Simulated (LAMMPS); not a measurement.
Quenches at 1e+12 K/s across the composition of Cu (fcc) with a share x of Cu sites Ni; each row starts from a melt held at its own temperature, from 1950 K (x = 0.1) to 2290 K (x = 0.75).

Computed with classical MD, pair style eam/alloy, file CuNi.eam.alloy, run in LAMMPS.

```json
[
 {"x": "0.1", "density": "8.65 g/cm³ (one sample)", "state": "crystallised"},
 {"x": "0.25", "density": "8.53 g/cm³ (one sample)", "state": "partly crystallised, much disorder left"},
 {"x": "0.5", "density": "8.63 g/cm³ (one sample)", "state": "crystallised"},
 {"x": "0.75", "density": "8.64 g/cm³ (one sample)", "state": "crystallised"}
]
```

Caution: the cell keeps the atom count and shape of the starting crystal, which eases freezing. Densities are at 300 K. The low one at x = 0.25 goes with the disorder left in that sample and isn't a trend with composition. The crystallised samples keep defects too and are less dense than the perfect crystal, so the small differences between them aren't a trend either.
